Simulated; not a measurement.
Step 1 of the relaxation of Si on the Zn site in zinc-blende ZnS, charge +2: positions (Å) and forces (eV/Å). The numbers are results of PBE, PAW (plane waves to 420 eV), not measurements. 2×2×2 shifted k-points, no spin polarisation. The relaxation began from host sites, with small random moves. Other starts of this defect can end lower.

```
64
Lattice="10.8872 0.0000 0.0000 0.0000 0.0000 -10.8872 0.0000 10.8872 0.0000" Properties=species:S:1:pos:R:3:forces:R:3 pbc="T T T"
Si    -0.0287     0.0241    -0.0469    0.5184   -0.1687    0.3708
Zn    -0.0256     2.6697    -2.7372    0.8084    0.9268   -0.5136
Zn     2.7640     2.6921    -0.0306    0.1289    0.6579   -0.2165
Zn     2.6924     0.0432    -2.6923    0.6436    0.2912   -0.6526
S      1.3622     4.0742    -1.3637   -0.1513   -0.2631    0.0739
S      1.3640     1.3593    -4.0744   -0.1485   -0.1074   -0.0732
S      4.0845     1.3674    -1.3669    0.0926   -0.2505    0.1125
S      4.0864     4.0776    -4.0763   -0.0779    0.0234   -0.0116
Zn    -0.0075     5.4414    -0.0045    0.1522    0.0069    0.0097
Zn     0.0146     8.1172    -2.7544   -0.4623   -0.0844   -0.1667
Zn     2.7190     8.2009    -0.0483    0.4066   -0.6036    0.7796
Zn     2.7159     5.4498    -2.7188    0.1355   -0.1697   -0.0312
S      1.3845     9.5802    -1.3495   -1.4601    0.6896    0.7598
S      1.3614     6.7956    -4.0813    0.1462    0.1572   -0.0017
S      4.0787     6.8102    -1.3552   -0.1129    0.1004   -0.0683
S      4.0765     9.5326    -4.0812   -0.2218    0.0388    0.2553
Zn    -0.0052     0.0023    -5.4506    0.0374    0.0259    0.0287
Zn     0.0207     2.7135    -8.2211   -0.4897    0.5047    0.6588
Zn     2.7228     2.7142    -5.4483    0.0986    0.1810    0.0299
Zn     2.6741    -0.0287    -8.1429    0.7757   -0.4027    0.3330
S      1.3565     4.0906    -6.8042    0.0285   -0.2448   -0.1876
S      1.4066     1.3609    -9.4874   -1.2352   -0.9554   -1.4690
S      4.0839     1.3611    -6.8134   -0.1872   -0.0764   -0.1640
S      4.0787     4.0809    -9.5184   -0.0425   -0.1646   -0.1274
Zn     0.0067     5.4484    -5.4472   -0.0373   -0.1013   -0.0008
Zn    -0.0265     8.2141    -8.1883    0.6692   -0.7492    0.4761
Zn     2.7255     8.1645    -5.4517    0.1489   -0.1078    0.0296
Zn     2.7270     5.4502    -8.1686    0.0184    0.0239    0.0993
S      1.3581     9.5191    -6.7998   -0.2747    0.0348   -0.0554
S      1.3697     6.8033    -9.5250   -0.1893    0.3418   -0.2085
S      4.0897     6.8042    -6.8102   -0.0714    0.0564    0.0318
S      4.0821     9.5173    -9.5253   -0.1880    0.2146   -0.0581
Zn     5.4435    -0.0012     0.0089   -0.0505   -0.0817   -0.0359
Zn     5.4448     2.7129    -2.7224   -0.0099    0.1755   -0.1341
Zn     8.1110     2.7167     0.0248   -0.0596    0.5221    0.2669
Zn     8.2112    -0.0380    -2.7139   -0.7293   -0.2364   -0.4072
S      6.8106     4.0866    -1.3662    0.0759   -0.2148    0.0303
S      6.7958     1.3609    -4.0803    0.3501   -0.1444    0.2242
S      9.5820     1.3657    -1.3827    0.2980   -1.0780    1.3638
S      9.5298     4.0811    -4.0746   -0.0294   -0.1548    0.1121
Zn     5.4523     5.4414     0.0001   -0.0711    0.0133    0.0571
Zn     5.4413     8.1614    -2.7140    0.0454   -0.0371   -0.1441
Zn     8.2155     8.1896     0.0223   -0.8517   -0.7140   -0.7451
Zn     8.1621     5.4513    -2.7185   -0.0177    0.0276   -0.1181
S      6.8113     9.5285    -1.3555    0.2017    0.0965    0.1287
S      6.8004     6.7965    -4.0828    0.0684    0.1350    0.0319
S      9.5309     6.8120    -1.3625    0.1076    0.1197    0.0707
S      9.5294     9.5336    -4.0785    0.2762   -0.0917    0.0565
Zn     5.4350     0.0014    -5.4458    0.0077   -0.0131    0.0159
Zn     5.4509     2.7250    -8.1695   -0.0447    0.1465    0.1431
Zn     8.1658     2.7153    -5.4374   -0.1297    0.1622   -0.0539
Zn     8.1217     0.0351    -8.1439   -0.0545    0.1899    0.3593
S      6.8016     4.0897    -6.8093    0.0797   -0.0929    0.0351
S      6.8124     1.3576    -9.5234   -0.0433   -0.1266   -0.1452
S      9.5325     1.3674    -6.8049    0.1209   -0.0984   -0.2677
S      9.5305     4.0802    -9.5338   -0.0375   -0.1886   -0.1259
Zn     5.4371     5.4499    -5.4438   -0.0025   -0.0785    0.0091
Zn     5.4470     8.1690    -8.1579   -0.0610   -0.1188   -0.0112
Zn     8.1739     8.1655    -5.4408   -0.1365   -0.1281    0.0445
Zn     8.1682     5.4475    -8.1578   -0.0981   -0.0374    0.0269
S      6.8092     9.5212    -6.8102    0.1204    0.0400   -0.0371
S      6.8041     6.8123    -9.5307    0.2842    0.1549   -0.0023
S      9.5342     6.8050    -6.8003   -0.0093    0.2655   -0.2202
S      9.5344     9.4983    -9.5787    0.9412    1.7611   -0.5702
```

The cell's energy here lies 1.37 eV above the relaxed end, reached after 5 steps.
